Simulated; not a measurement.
Defect migration in InF3 (R-3c): F vacancy, charge state +1. Level of theory: PBE, PAW (plane waves to 420 eV).

Cell of 96 host sites held at the relaxed PBE lattice; the Γ point alone; Fermi-Dirac width 0.01 eV, spin-restricted; finite-size errors left in. Static, classical nuclei. The charge state is imposed; whether it is stable for some Fermi level was not computed. Forms of the defect that were not tried may lie lower.

Barriers: single points on a 2×2×2 k-point mesh shifted by half a step along c at the bands' geometries.

Relaxed starting cell (atoms counted from 1):

```yaml
crystal:
  lattice:
    - [11.14830, 0.00000, 0.00000]
    - [-5.57415, 9.65471, 0.00000]
    - [0.00000, 0.00000, 14.59723]
  atoms:
    - { symbol: In, position: [0.17046, 0.30942, 0.18025] }
    - { symbol: In, position: [0.16838, 0.83321, 0.16738] }
    - { symbol: In, position: [0.66581, 0.33234, 0.16776] }
    - { symbol: In, position: [0.66651, 0.83337, 0.16734] }
    - { symbol: In, position: [0.99920, 0.99895, 0.99911] }
    - { symbol: In, position: [0.97630, 0.50360, 0.98664] }
    - { symbol: In, position: [0.50023, 0.99963, 0.99956] }
    - { symbol: In, position: [0.50005, 0.50151, 0.99949] }
    - { symbol: F, position: [0.13430, 0.96789, 0.08437] }
    - { symbol: F, position: [0.63476, 0.46741, 0.08246] }
    - { symbol: F, position: [0.63573, 0.96887, 0.08346] }
    - { symbol: F, position: [0.18915, 0.16799, 0.25756] }
    - { symbol: F, position: [0.19521, 0.69090, 0.24671] }
    - { symbol: F, position: [0.69992, 0.19747, 0.24953] }
    - { symbol: F, position: [0.69771, 0.69684, 0.24956] }
    - { symbol: F, position: [0.03771, 0.17497, 0.08155] }
    - { symbol: F, position: [0.03634, 0.65907, 0.08284] }
    - { symbol: F, position: [0.53381, 0.16815, 0.08259] }
    - { symbol: F, position: [0.53048, 0.66596, 0.08397] }
    - { symbol: F, position: [0.30740, 0.99269, 0.25454] }
    - { symbol: F, position: [0.29328, 0.49714, 0.24388] }
    - { symbol: F, position: [0.80450, 0.00099, 0.24961] }
    - { symbol: F, position: [0.80121, 0.49891, 0.24968] }
    - { symbol: F, position: [0.32596, 0.36946, 0.08405] }
    - { symbol: F, position: [0.33283, 0.86359, 0.08291] }
    - { symbol: F, position: [0.84183, 0.37081, 0.08531] }
    - { symbol: F, position: [0.83505, 0.86699, 0.08431] }
    - { symbol: F, position: [0.00118, 0.29972, 0.24532] }
    - { symbol: F, position: [0.99958, 0.79980, 0.24784] }
    - { symbol: F, position: [0.49327, 0.29533, 0.24820] }
    - { symbol: F, position: [0.49783, 0.80036, 0.24943] }
    - { symbol: In, position: [0.00024, 0.99946, 0.50065] }
    - { symbol: In, position: [0.00049, 0.50005, 0.50019] }
    - { symbol: In, position: [0.50134, 0.99745, 0.50290] }
    - { symbol: In, position: [0.49946, 0.49777, 0.49958] }
    - { symbol: In, position: [0.33979, 0.15788, 0.34047] }
    - { symbol: In, position: [0.33202, 0.66657, 0.33353] }
    - { symbol: In, position: [0.83309, 0.16470, 0.33481] }
    - { symbol: In, position: [0.83357, 0.66637, 0.33369] }
    - { symbol: F, position: [0.48506, 0.14237, 0.42018] }
    - { symbol: F, position: [0.46697, 0.63053, 0.41311] }
    - { symbol: F, position: [0.97572, 0.13712, 0.41323] }
    - { symbol: F, position: [0.97100, 0.63605, 0.41577] }
    - { symbol: F, position: [0.03003, 0.36317, 0.58346] }
    - { symbol: F, position: [0.02549, 0.86137, 0.58597] }
    - { symbol: F, position: [0.52823, 0.35862, 0.58094] }
    - { symbol: F, position: [0.52009, 0.85324, 0.58345] }
    - { symbol: F, position: [0.36455, 0.33092, 0.41393] }
    - { symbol: F, position: [0.36471, 0.83535, 0.41556] }
    - { symbol: F, position: [0.86641, 0.33367, 0.41503] }
    - { symbol: F, position: [0.86648, 0.83526, 0.41497] }
    - { symbol: F, position: [0.13474, 0.16547, 0.58464] }
    - { symbol: F, position: [0.13543, 0.66613, 0.58440] }
    - { symbol: F, position: [0.63739, 0.16204, 0.58812] }
    - { symbol: F, position: [0.63498, 0.66601, 0.58263] }
    - { symbol: F, position: [0.17314, 0.02584, 0.42463] }
    - { symbol: F, position: [0.16659, 0.52884, 0.41602] }
    - { symbol: F, position: [0.66879, 0.02788, 0.41924] }
    - { symbol: F, position: [0.66685, 0.52951, 0.41646] }
    - { symbol: F, position: [0.33298, 0.46854, 0.58252] }
    - { symbol: F, position: [0.33286, 0.96813, 0.58429] }
    - { symbol: F, position: [0.83233, 0.46789, 0.58228] }
    - { symbol: F, position: [0.82889, 0.97052, 0.57879] }
    - { symbol: In, position: [0.33324, 0.16667, 0.83320] }
    - { symbol: In, position: [0.33341, 0.66518, 0.83336] }
    - { symbol: In, position: [0.83156, 0.16626, 0.83209] }
    - { symbol: In, position: [0.82473, 0.67291, 0.82641] }
    - { symbol: In, position: [0.16691, 0.33362, 0.66673] }
    - { symbol: In, position: [0.16462, 0.83259, 0.66733] }
    - { symbol: In, position: [0.66632, 0.33338, 0.66625] }
    - { symbol: In, position: [0.66430, 0.83449, 0.66400] }
    - { symbol: F, position: [0.30292, 0.30413, 0.75114] }
    - { symbol: F, position: [0.29742, 0.80015, 0.75379] }
    - { symbol: F, position: [0.80400, 0.30889, 0.75367] }
    - { symbol: F, position: [0.80921, 0.81819, 0.74672] }
    - { symbol: F, position: [0.36369, 0.03081, 0.91734] }
    - { symbol: F, position: [0.35770, 0.52834, 0.92019] }
    - { symbol: F, position: [0.86432, 0.03307, 0.91736] }
    - { symbol: F, position: [0.83489, 0.52225, 0.90928] }
    - { symbol: F, position: [0.19632, 0.99998, 0.75045] }
    - { symbol: F, position: [0.19569, 0.49973, 0.75089] }
    - { symbol: F, position: [0.69472, 0.00194, 0.74767] }
    - { symbol: F, position: [0.69264, 0.50626, 0.74228] }
    - { symbol: F, position: [0.46666, 0.33270, 0.91903] }
    - { symbol: F, position: [0.46723, 0.83094, 0.91747] }
    - { symbol: F, position: [0.96664, 0.33435, 0.92155] }
    - { symbol: F, position: [0.96218, 0.82640, 0.91868] }
    - { symbol: F, position: [0.00051, 0.19952, 0.75187] }
    - { symbol: F, position: [0.99774, 0.69763, 0.75293] }
    - { symbol: F, position: [0.50211, 0.19958, 0.75192] }
    - { symbol: F, position: [0.50220, 0.69785, 0.75134] }
    - { symbol: F, position: [0.16577, 0.13435, 0.91718] }
    - { symbol: F, position: [0.16398, 0.62651, 0.92296] }
    - { symbol: F, position: [0.66786, 0.13766, 0.91730] }
    - { symbol: F, position: [0.65955, 0.64052, 0.91234] }
```
Cell charge +1.

End state 1 differs by these moves (Å; atoms that move under 0.08 Å are left out):

```json
[
 {"atom": "1", "element": "In", "Δx": "-0.07", "Δy": "0.49", "Δz": "0.00"},
 {"atom": "5", "element": "In", "Δx": "0.11", "Δy": "-0.26", "Δz": "-0.18"},
 {"atom": "6", "element": "In", "Δx": "0.27", "Δy": "-0.06", "Δz": "0.19"},
 {"atom": "9", "element": "F", "Δx": "-0.08", "Δy": "0.02", "Δz": "0.02"},
 {"atom": "12", "element": "F", "Δx": "-0.07", "Δy": "0.31", "Δz": "-0.18"},
 {"atom": "13", "element": "F", "Δx": "0.06", "Δy": "0.06", "Δz": "0.02"},
 {"atom": "16", "element": "F", "Δx": "-0.54", "Δy": "2.71", "Δz": "0.04"},
 {"atom": "17", "element": "F", "Δx": "-0.10", "Δy": "0.07", "Δz": "0.00"},
 {"atom": "20", "element": "F", "Δx": "-0.12", "Δy": "0.08", "Δz": "-0.07"},
 {"atom": "21", "element": "F", "Δx": "0.29", "Δy": "0.22", "Δz": "0.20"},
 {"atom": "24", "element": "F", "Δx": "0.02", "Δy": "-0.07", "Δz": "-0.03"},
 {"atom": "26", "element": "F", "Δx": "-0.06", "Δy": "-0.07", "Δz": "-0.02"},
 {"atom": "27", "element": "F", "Δx": "0.00", "Δy": "0.09", "Δz": "-0.02"},
 {"atom": "31", "element": "F", "Δx": "0.02", "Δy": "0.13", "Δz": "0.08"},
 {"atom": "36", "element": "In", "Δx": "-0.12", "Δy": "0.09", "Δz": "-0.08"},
 {"atom": "37", "element": "In", "Δx": "0.02", "Δy": "0.14", "Δz": "0.10"},
 {"atom": "40", "element": "F", "Δx": "-0.15", "Δy": "-0.02", "Δz": "-0.01"},
 {"atom": "41", "element": "F", "Δx": "-0.02", "Δy": "0.15", "Δz": "0.17"},
 {"atom": "47", "element": "F", "Δx": "0.06", "Δy": "0.10", "Δz": "0.01"},
 {"atom": "48", "element": "F", "Δx": "-0.07", "Δy": "0.06", "Δz": "-0.01"},
 {"atom": "49", "element": "F", "Δx": "-0.13", "Δy": "0.06", "Δz": "0.07"},
 {"atom": "54", "element": "F", "Δx": "0.07", "Δy": "0.04", "Δz": "-0.07"},
 {"atom": "56", "element": "F", "Δx": "-0.12", "Δy": "0.06", "Δz": "-0.14"},
 {"atom": "58", "element": "F", "Δx": "-0.06", "Δy": "0.01", "Δz": "-0.05"},
 {"atom": "61", "element": "F", "Δx": "0.01", "Δy": "0.06", "Δz": "0.06"},
 {"atom": "63", "element": "F", "Δx": "0.05", "Δy": "-0.02", "Δz": "0.08"},
 {"atom": "67", "element": "In", "Δx": "0.13", "Δy": "-0.21", "Δz": "0.00"},
 {"atom": "75", "element": "F", "Δx": "0.01", "Δy": "-0.18", "Δz": "0.09"},
 {"atom": "78", "element": "F", "Δx": "0.07", "Δy": "0.03", "Δz": "0.08"},
 {"atom": "79", "element": "F", "Δx": "0.28", "Δy": "-0.04", "Δz": "0.05"},
 {"atom": "80", "element": "F", "Δx": "-0.04", "Δy": "-0.06", "Δz": "0.05"},
 {"atom": "82", "element": "F", "Δx": "0.07", "Δy": "-0.05", "Δz": "0.09"},
 {"atom": "83", "element": "F", "Δx": "-0.05", "Δy": "-0.16", "Δz": "0.07"},
 {"atom": "86", "element": "F", "Δx": "0.07", "Δy": "-0.06", "Δz": "-0.02"},
 {"atom": "87", "element": "F", "Δx": "0.24", "Δy": "-0.14", "Δz": "-0.14"},
 {"atom": "89", "element": "F", "Δx": "0.01", "Δy": "-0.12", "Δz": "-0.15"},
 {"atom": "90", "element": "F", "Δx": "-0.02", "Δy": "-0.07", "Δz": "-0.06"},
 {"atom": "93", "element": "F", "Δx": "-0.01", "Δy": "0.06", "Δz": "-0.06"},
 {"atom": "95", "element": "F", "Δx": "0.17", "Δy": "-0.06", "Δz": "0.09"}
]
```

Question: What forward and backward barriers to end state 1 does PBE, PAW give?

Answer: forward 0.53 eV, backward 0.53 eV; at the saddle point atom 16 has neighbours In at 2.00 Å. The saddle point's order was not checked.

End state 2 differs by these moves (Å; atoms that move under 0.15 Å are left out):

| atom | element | Δx | Δy | Δz |
|---|---|---|---|---|
| 1 | In | -0.18 | 0.21 | -0.19 |
| 2 | In | -0.03 | 0.14 | 0.10 |
| 6 | In | 0.18 | 0.22 | 0.40 |
| 12 | F | -0.05 | 0.26 | -0.12 |
| 17 | F | -0.31 | 0.27 | 0.12 |
| 20 | F | 0.03 | 0.15 | -0.01 |
| 29 | F | 0.00 | 0.13 | 0.15 |
| 36 | In | -0.12 | 0.11 | -0.06 |
| 40 | F | -0.15 | -0.01 | 0.02 |
| 55 | F | 0.14 | -0.09 | -0.03 |
| 66 | In | -0.09 | -0.27 | -0.17 |
| 67 | In | 0.13 | -0.07 | 0.09 |
| 71 | In | 0.02 | -0.16 | -0.06 |
| 75 | F | -0.06 | -0.16 | 0.08 |
| 79 | F | 0.37 | 0.06 | 0.09 |
| 82 | F | -0.16 | -0.23 | -0.07 |
| 83 | F | 0.11 | -0.09 | 0.13 |
| 86 | F | 1.07 | 1.23 | 2.28 |
| 91 | F | -0.03 | -0.13 | -0.08 |
| 95 | F | 0.14 | -0.06 | 0.08 |

Question: Give the forward and backward barriers to end state 2 at the level PBE, PAW.

Answer: forward 0.60 eV, backward 0.60 eV; at the saddle point atom 86 has neighbours In at 1.99 Å. The saddle point's order was not checked.

End state 3 differs by these moves (Å; atoms that move under 0.08 Å are left out):

| atom | element | Δx | Δy | Δz |
|---|---|---|---|---|
| 1 | In | -0.18 | 0.23 | -0.20 |
| 3 | In | 0.14 | -0.07 | 0.08 |
| 6 | In | 0.29 | -0.06 | 0.20 |
| 8 | In | 0.29 | -0.06 | 0.20 |
| 10 | F | 0.28 | 0.08 | 0.12 |
| 12 | F | -0.03 | 0.29 | -0.17 |
| 14 | F | -0.01 | -0.17 | 0.05 |
| 15 | F | 0.01 | -0.07 | -0.05 |
| 17 | F | -0.08 | 0.06 | -0.03 |
| 19 | F | 0.04 | -0.02 | -0.08 |
| 20 | F | -0.08 | 0.06 | -0.08 |
| 21 | F | 0.11 | 0.01 | 0.07 |
| 23 | F | 0.10 | -0.07 | 0.11 |
| 24 | F | 0.09 | 0.02 | -0.11 |
| 26 | F | 0.05 | -0.12 | 0.03 |
| 30 | F | 0.06 | 0.05 | -0.02 |
| 36 | In | -0.10 | 0.08 | -0.12 |
| 40 | F | -0.09 | -0.05 | -0.09 |
| 42 | F | -0.01 | 0.08 | 0.05 |
| 45 | F | -0.09 | -0.05 | -0.09 |
| 47 | F | -0.01 | 0.08 | 0.05 |
| 56 | F | -0.10 | 0.04 | -0.13 |
| 61 | F | -0.10 | 0.04 | -0.13 |
| 65 | In | -0.18 | 0.23 | -0.20 |
| 67 | In | 0.14 | -0.07 | 0.08 |
| 69 | In | -0.10 | 0.08 | -0.12 |
| 73 | F | -0.03 | 0.29 | -0.17 |
| 74 | F | 0.02 | -0.07 | -0.05 |
| 75 | F | -0.01 | -0.17 | 0.05 |
| 77 | F | -2.08 | -0.56 | 2.33 |
| 79 | F | 0.28 | 0.08 | 0.12 |
| 80 | F | -0.08 | 0.06 | -0.08 |
| 81 | F | 0.11 | 0.02 | 0.07 |
| 83 | F | 0.10 | -0.07 | 0.11 |
| 84 | F | -0.08 | 0.06 | -0.03 |
| 86 | F | 0.04 | -0.02 | -0.08 |
| 89 | F | 0.06 | 0.05 | -0.02 |
| 93 | F | 0.09 | 0.02 | -0.11 |
| 95 | F | 0.05 | -0.13 | 0.03 |

Question: Predict the forward and backward barriers to end state 3 from PBE, PAW.

Answer: forward 1.04 eV, backward 1.04 eV; at the saddle point atom 77 has neighbours F at 2.61; In at 2.09 Å. The saddle point's order was not checked.
